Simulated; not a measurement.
Consider the following.

```
AlP
1.0
    0.01526     2.74632     2.74632
    2.74632     0.01526     2.74632
    2.74632     2.74632     0.01526
Al P
1 1
Direct
  0.99958   0.99958   0.99958
  0.75042   0.75042   0.75042
```

These are PBEsol with spin-orbit coupling, rigid bands (plane waves, PAW) values and carry that method's errors. Condition of this run: uniaxial stress along [111] of -1 GPa (compression positive) (the target of the relaxation). Cell: cell and atoms relaxed with PBEsol, then loaded as said.

### Question
What conductivity effective mass do dilute holes have at 300 K, taken from the conductivity averaged over directions?

### Answer
0.66 mₑ. Under this stress the holes are much heavier along [111] than across it.

### Question
Predict the electron conductivity mass (n e² τ/σ) at 300 K, with σ averaged over directions.

### Answer
0.33 mₑ. Electrons are only slightly lighter along [111] than across it.

### Question
And the band gap?

### Answer
1.41 eV at this level; semilocal functionals usually fall short of the measured gap.

Rigid bands, one relaxation time for all states, no polarons.
